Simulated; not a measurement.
Output of an unnamed-code run (abridged):

```
WARN dft: RAYON_NUM_THREADS=1 ignored (pool sized by the plan → 1); use --threads N
Pseudopotentials: kind: paw
Pseudopotential: Rb, paw, valence charge 9
Pseudopotential: Pd, paw, valence charge 18
Pseudopotential: F, paw, valence charge 7
Crystal: 9 atoms, lattice volume = 128.306 Å³
Basis set: ecut = 500 eV, 3287 PW (Γ), exchange–correlation on 180×180×180 points (64 copies of the dense FFT grid, shifted against one another)
Bands: 48, of which v1, the nominal top of the filled ones, is band 39 counted from 1 (38 counted from 0)
Symmetry: 48 space group operations
Space group: Fm-3m (ITA 225), of the structure as read, at distance tolerance 5.0e-5 Å
k-points: 8 of 64
PAW frozen core: Rb, regenerated for the run's functional
PAW frozen core: Pd, regenerated for the run's functional
PAW frozen core: F, regenerated for the run's functional
Initial density: superposition of atomic densities (neutral atoms: chi_scale 0, normalization atom), corrected by the library's trained network
Initial wavefunctions: pseudopotential atomic-orbital guess
Eigensolver: davidson
Functional: x = r2scan, c = r2scan; τ floored in thin density (d = 2e-4 eV/Å³)
SCF iter   1: F=—  HF=-18403.369470 eV  |F-HF|=—  |Δ(HF+E_count)|=         —  Δρ=1.27e-2  dr2=1.74e-1  dr2_τ=3.76e-1  ethr=1.77e-3  ⟨swp⟩=7.5  Hψ=1607  notcnv=0  defer=5
all-band conjugate gradients solve this SCF's bands
preconditioner: auto → Resta (q_TF=auto, 2.511 Å⁻¹)
SCF iter   2: F=—  HF=-18403.469509 eV  |F-HF|=—  |Δ(HF+E_count)|=   1.00e-1  Δρ=6.28e-3  dr2=2.69e-2  dr2_τ=1.07e-2  ethr=2.23e-4  ⟨swp⟩=2.2  Hψ=765  notcnv=0  defer=14
SCF iter   3: F=—  HF=-18403.466613 eV  |F-HF|=—  |Δ(HF+E_count)|=   2.90e-3  Δρ=2.83e-3  dr2=3.96e-3  dr2_τ=7.46e-4  ethr=3.45e-5  ⟨swp⟩=2.0  Hψ=523  notcnv=0  defer=14
SCF iter   4: F=—  HF=-18403.466662 eV  |F-HF|=—  |Δ(HF+E_count)|=   4.83e-5  Δρ=3.64e-4  dr2=1.25e-4  dr2_τ=2.56e-5  ethr=5.07e-6  ⟨swp⟩=2.8  Hψ=641  notcnv=0  defer=14
SCF iter   5: F=—  HF=-18403.466678 eV  |F-HF|=—  |Δ(HF+E_count)|=   1.67e-5  Δρ=1.21e-4  dr2=1.14e-5  dr2_τ=1.98e-6  ethr=1.60e-7  ⟨swp⟩=2.0  Hψ=682  notcnv=0  defer=14
SCF iter   6: F=—  HF=-18403.466827 eV  |F-HF|=—  |Δ(HF+E_count)|=   1.48e-4  Δρ=3.71e-5  dr2=1.50e-6  dr2_τ=3.92e-7  ethr=1.46e-8  ⟨swp⟩=2.0  Hψ=634  notcnv=0  defer=14
SCF iter   7: F=—  HF=-18403.466827 eV  |F-HF|=—  |Δ(HF+E_count)|=   1.76e-7  Δρ=7.43e-6  dr2=1.36e-7  dr2_τ=6.44e-9  ethr=1.92e-9  ⟨swp⟩=2.0  Hψ=512  notcnv=0  defer=14
SCF iter   8: F=-18403.466827 eV  HF=-18403.466827 eV  |F-HF|=6.54e-9  |Δ(HF+E_count)|=   8.84e-8  Δρ=1.92e-6  dr2=5.34e-9  dr2_τ=3.86e-10  ethr=1.28e-10  ⟨swp⟩=10.8  Hψ=1599  notcnv=0
SCF 1 converged in 8 iterations: F = -18403.466827 eV  dr2 = 5.34e-9
SCF converged after 8 iterations
Free energy (F): -18403.466827 eV
Harris-Foulkes:  -18403.466827 eV  (|F-HF|=6.54e-9)
Internal energy: -18403.466827 eV  (E = F + TS)
E sigma→0 (E₀):  -18403.466827 eV
Fermi energy:    5.334287 eV
--- Per-component energies (eV) ---
  E_band       = -738.998274
  E_kinetic    = 2147.715647
  E_local      = -8073.373011  (includes V_loc(G=0)·N_el)
  E_nonlocal   = 997.808769
  E_hartree    = 3083.712447
  E_xc         = -887.366968
  E_vxc        = -1232.912593  (∫ρ·V_xc dr)
  E_paw        = -10254.097791  (= ΣΔE_a)
  E_vpaw       = -829.166437  (= ΣTr[D̂ρ^β])
  E_aug_tail   = 0.006288  (compensation charges beyond the density's cutoff)
  E_vtau       = 83.495865  (kinetic-family band-sum trace: ∫τ·v_τ [+ j·A + Jᵃ·Aᵃ] dr)
  E_ewald      = -5416.937917
  E_core_change = -0.934291  (= ΣΔE_core)
  E_smearing   = -0.000000  (= −TS)
  E_closure    = 0.000000  (closes the sum)
  Σ components = -18403.466827   (vs F -18403.466827, Δ=0.00e0)
--- Forces (eV/Å), atoms counted from 1 ---
  atom   1  Rb     0.00000000    -0.00000000     0.00000000
  atom   2  Rb     0.00000000    -0.00000000    -0.00000000
  atom   3  Pd    -0.00000000    -0.00000000     0.00000000
  atom   4  F      0.27549363     0.00000000     0.00000000
  atom   5  F     -0.27549363    -0.00000000    -0.00000000
  atom   6  F     -0.00000000     0.27549363     0.00000000
  atom   7  F      0.00000000    -0.27549363    -0.00000000
  atom   8  F     -0.00000000     0.00000000     0.27549363
  atom   9  F      0.00000000    -0.00000000    -0.27549363
  max |Σ_I F_I| component: 2.22e-16 eV/Å
--- Stress (GPa, compression-positive) ---
        7.957675       0.000000       0.000000
       -0.000000       7.957675      -0.000000
        0.000000       0.000000       7.957675
  P = ⅓ Tr σ = 7.9577 GPa (79.577 kbar)
  The stress holds the Pulay correction. Without it, at fixed plane waves, as pw.x and ABINIT print it: P = 7.8087 GPa
--- Band table (eV; the first three rows and the last of 8) ---
  k-point 0: bands = ["-83.6853", "-48.4982", "-48.4982", "-48.4982", "-19.7699", "-19.2750", "-18.3941", "-18.3703", "-18.3703", "-18.2321", "-18.2321", "-18.2321", "-3.7450", "-3.7450", "-3.7450", "-3.1013", "-3.1013", "-3.1013", "-1.5069", [...]
  k-point 1: bands = ["-83.6853", "-48.4981", "-48.4981", "-48.4981", "-19.6659", "-19.2988", "-18.5080", "-18.3955", "-18.3955", "-18.2317", "-18.2081", "-18.2081", "-3.5973", "-3.5973", "-3.4042", "-3.1195", "-3.1195", "-2.9566", "-1.5643", [...]
  k-point 2: bands = ["-83.6853", "-48.4982", "-48.4982", "-48.4982", "-19.4644", "-19.4143", "-18.6152", "-18.4154", "-18.4154", "-18.2435", "-18.1894", "-18.1894", "-3.3749", "-3.3749", "-3.2019", "-3.2019", "-2.8908", "-2.8535", "-1.6276", [...]
  k-point 7: bands = ["-83.6853", "-48.4982", "-48.4982", "-48.4981", "-19.3815", "-19.3815", "-18.7455", "-18.4903", "-18.3948", "-18.2226", "-18.1770", "-18.1770", "-3.2060", "-3.1292", "-3.1292", "-3.1267", "-2.9167", "-2.7880", "-1.7905", [...]
```

The structure:

```xyz
9
Lattice="0.0000 4.0032 4.0032 4.0032 0.0000 4.0032 4.0032 4.0032 0.0000" Properties=species:S:1:pos:R:3 pbc="T T T"
Rb     2.0016     2.0016     2.0016
Rb     6.0048     6.0048     6.0048
Pd     0.0000     0.0000     0.0000
F      1.8975     4.0032     4.0032
F      6.1089     4.0032     4.0032
F      4.0032     1.8975     4.0032
F      4.0032     6.1089     4.0032
F      4.0032     4.0032     1.8975
F      4.0032     4.0032     6.1089
```

Task: What input produced this log?

Result: Other spellings and defaults could give the same log, and not every line can be read from it. The input that was run (DFT, r2SCAN, plane waves, default PAW files made with PBE):

Unnamed-code input:
```yaml
# Rb2PdF6
crystal:
  lattice:
    - [0.000000, 4.003187, 4.003187]
    - [4.003187, 0.000000, 4.003187]
    - [4.003187, 4.003187, 0.000000]
  atoms:
    - { symbol: Rb, position: [0.250000, 0.250000, 0.250000] }
    - { symbol: Rb, position: [0.750000, 0.750000, 0.750000] }
    - { symbol: Pd, position: [0.000000, 0.000000, 0.000000] }
    - { symbol: F, position: [0.763000, 0.237000, 0.237000] }
    - { symbol: F, position: [0.237000, 0.763000, 0.763000] }
    - { symbol: F, position: [0.237000, 0.763000, 0.237000] }
    - { symbol: F, position: [0.763000, 0.237000, 0.763000] }
    - { symbol: F, position: [0.237000, 0.237000, 0.763000] }
    - { symbol: F, position: [0.763000, 0.763000, 0.237000] }
basis:
  ecutwfc: 500.0
kpoints:
  mp_grid: { grid: [4, 4, 4] }
hamiltonian:
  xc: r2scan
  pseudopotentials: { kind: paw }
scf:
  occupations: { method: gaussian, width: 0.1 }
output:
  forces: true
  eigenvalues: true
  stress: true
```

The starting cell was generated: these elements placed on a structure prototype, without a prior relaxation; it need not be a known phase or ordering of this composition. With a pressure of about 8 GPa the cell is away from its equilibrium volume at this level. The unnamed code's pressure includes its estimate of the finite-basis (Pulay) stress.

The unnamed code is a program for electronic structure.
